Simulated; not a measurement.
**Response to strain in Hf**

Take Hf in the hcp (Mg type) structure (space group P6_3/mmc, No. 194; a = 3.198 Å, c = 5.049 Å; relaxed with 0.1 eV smearing) as the base. Axes: x lies along a and z along c of the hexagonal cell.

Strains are applied to the cell with its other strains held at zero, and any free atomic positions relax.

All numbers come from plane-wave PAW DFT at the r2SCAN level (unnamed code 500 eV), spin-orbit coupling left out.

Candidates:
(a) uniaxial strain ε_xx = +2.50 %
(b) uniaxial strain ε_xx = +0.50 %
(c) uniaxial strain ε_xx = +2.00 %
(d) uniaxial strain ε_xx = +1.00 %
(e) uniaxial strain ε_xx = +1.50 %

Notes on the quantities. energy relative to the base: free energy F.

Problem. Estimate the energy of each relative to the base, in meV/atom, and list them from the lowest.

Solution. (b) uniaxial strain ε_xx = +0.50 % (+0.3 meV/atom), (d) uniaxial strain ε_xx = +1.00 % (+1.3 meV/atom), (e) uniaxial strain ε_xx = +1.50 % (+2.8 meV/atom), (c) uniaxial strain ε_xx = +2.00 % (+5.0 meV/atom), (a) uniaxial strain ε_xx = +2.50 % (+7.7 meV/atom)

Stability against distortions was not tested. The final runs are not spin-polarised.
